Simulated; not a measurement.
# F on the 1x1 (0001) surface of hexagonal WC (cut with top plane W), one in a 1x1 cell, started at the site 'bridge W-W (span 2.9 Å)'

Level of theory: PBE (plane waves to 420 eV, PAW).

Set-up: 8 atoms, 8.4 Å thick at the start under the adsorbate (thin: gaps and levels are the slab's own); mesh 12x12x1; 0.1 eV smearing; dipole correction on; 3 atoms held, the rest relaxed; held to the start's symmetry, so lower structures may exist; no spin, no spin-orbit, no U, no dispersion correction. At the end it is bonded to 2 W. In PBE this state lies 0.03 eV over the lowest of the starts that converged ('hollow W-W-W').

```json
{
  "adsorption energy against ½ F2(g)": "-3.46 eV",
  "work_function_of_the_top_face": "5.45 eV",
  "change_of_the_work_function": "0.55 eV",
  "change_of_the_step_from_the_bottom_to_the_top_vacuum_level_against_the_clean_slab": "0.56 eV",
  "energy_released_by_relaxation": "0.095 eV",
  "height of the binding atom over the mean of the host atoms within 0.3 Å of the top one": "1.565 Å",
  "distances from the binding atom to host atoms (each atom of the 1x1 cell listed once, at its nearest periodic image; other images left out)": "W at 2.16 Å, C at 2.97 Å, W at 4.61 Å",
  "largest_move_of_a_host_atom": "0.01 Å",
  "cost": "very roughly 2.4 core-minutes"
}
```

A negative adsorption energy means that the adsorbate is more stable on the surface than in its reference.
